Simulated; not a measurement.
Functionals compared on the (111) surface of tetragonal HfO2 (a metastable polymorph) in its 1x1 cell (cut with top plane Hf, bottom plane Hf), relaxed from an ideal cut (the real face may reconstruct), outermost plane spacing 0.44 Å in the ideal cut (one of several cuts of this face), with 1 Hf a cell over the bulk's ratio (in the relaxation 4 Hf–O bonds broke; O ended outermost), in the program (plane waves, PAW). The structure was relaxed with PBE; the other rows are single points on it, each with its references at the same level. Cutoff 420 eV (500 eV for r2SCAN). Ionisation potential less electron affinity is the bulk band gap; PBE's edges come from a band calculation, the others move with the bulk's levels on the slab's mesh.

Slab: 31 atoms, Hf11O20, 11.5 Å thick at the start; k 6x5x1, smearing 0.025 eV, dipole-corrected; all atoms relaxed; no symmetry held; no spin, no spin-orbit, no U. These notes are the PBE run's.

```csv
functional,ionisation potential (eV),electron affinity (eV),gap of the slab on its k-mesh (eV),highest filled level below the top vacuum level (eV),rough cost of the single point
PBE,6.97,2.30,1.90,4.40,–
LDA,7.30,2.84,1.75,4.73,about 7 core-minutes (a rough figure)
PBEsol,7.00,2.45,1.83,4.44,about 9 core-minutes (a rough figure)
RPBE,6.82,2.06,1.97,4.25,very roughly 8 core-minutes
r2SCAN,…,…,…,…,roughly 15 core-minutes
```

### Question
What belongs in the gaps?

### Answer

- r2SCAN, ionisation potential (eV): 7.31
- r2SCAN, electron affinity (eV): 2.11
- r2SCAN, gap of the slab on its k-mesh (eV): 2.22
- r2SCAN, highest filled level below the top vacuum level (eV): 4.55

The program is a quantum-chemistry and plane-wave code.
